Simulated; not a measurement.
```
CELL_PARAMETERS angstrom
      4.37775     0.00000     0.00000
      0.00000     6.17891     0.00000
      0.00000     0.00000    33.82444
ATOMIC_POSITIONS crystal
  Al 0.00000 0.99302 0.99868
  As 0.50000 0.22289 0.99932
  Al 0.50000 0.48679 0.05598
  As 0.00000 0.72593 0.05554
  Al 0.00000 0.98539 0.11370
  As 0.50000 0.22646 0.11370
  Al 0.50000 0.48679 0.17141
  As 0.00000 0.72593 0.17186
  Al 0.00000 0.99302 0.22872
  As 0.50000 0.22289 0.22808
  In 0.50000 0.50236 0.28974
  As 0.00000 0.76014 0.28901
  In 0.00000 0.00735 0.35444
  As 0.50000 0.25877 0.35523
  In 0.50000 0.50883 0.41982
  As 0.00000 0.75886 0.41943
  In 0.00000 0.00882 0.48417
  As 0.50000 0.25868 0.48444
  In 0.50000 0.50901 0.54907
  As 0.00000 0.75890 0.54895
  In 0.00000 0.00879 0.61370
  As 0.50000 0.25870 0.61370
  In 0.50000 0.50901 0.67833
  As 0.00000 0.75890 0.67845
  In 0.00000 0.00882 0.74322
  As 0.50000 0.25868 0.74296
  In 0.50000 0.50883 0.80757
  As 0.00000 0.75886 0.80796
  In 0.00000 0.00735 0.87295
  As 0.50000 0.25877 0.87217
  In 0.50000 0.50236 0.93766
  As 0.00000 0.76014 0.93839
```

All values below come from PBE (plane waves to 420 eV, PAW). Spin–orbit coupling is left out; PBE gaps are too small against experiment. Its k-point mesh 7×5×1, Fermi–Dirac width 0.01 eV.

**Question.** This cell holds two materials in layers. Name them, and give its gap.

**Answer.** A (110) superlattice of 5 layers of AlAs and 11 of InAs (both in the zinc blende type), in-plane lattice that of InAs; the cell holds Al5As16In11; the substrate's cell, relaxed on its own mesh, departs from cubic by 0.2 %.
The strain of bulk AlAs held on this lattice, in plane and along the normal is +8.07 and +7.86 %, then -3.08 %. The PBE gap of the superlattice over the mesh and listed points off it is small but open, about 0.03 eV; in bulk InAs PBE closes the gap altogether.
